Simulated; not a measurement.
A calculation on Ta2Si (I4/mcm, No. 140, 6 atoms in the cell; start mp-2783) returned lattice constant a 6.168 Å, lattice parameter c 5.049 Å, equilibrium volume per atom 16.01 Å³/atom.

Question: Which level of theory produced these numbers?
(A) PBE-D3(BJ)
(B) PBEsol
(C) LDA
(D) r²SCAN

Answer: D, r²SCAN

The others give: LDA 6.092 Å, 5.010 Å, 15.50 Å³/atom; PBE-D3(BJ) 6.135 Å, 5.031 Å, 15.78 Å³/atom; PBEsol 6.137 Å, 5.040 Å, 15.82 Å³/atom.

Unless a cell is named, each level is at its own relaxed cell (LDA 15.50, PBE-D3(BJ) 15.78, PBEsol 15.82, r²SCAN 16.01 Å³/atom).

Caveats: the relaxation could not lower the start's symmetry, so the cell can be a saddle point above a distorted one (LDA, PBE-D3(BJ), PBEsol, r²SCAN). The program's density-functional and Hartree–Fock values are scalar-relativistic unless marked +SOC, with PAW data made under PBE.

A start named mp-… is a Materials Project structure, which need not be a measured phase.
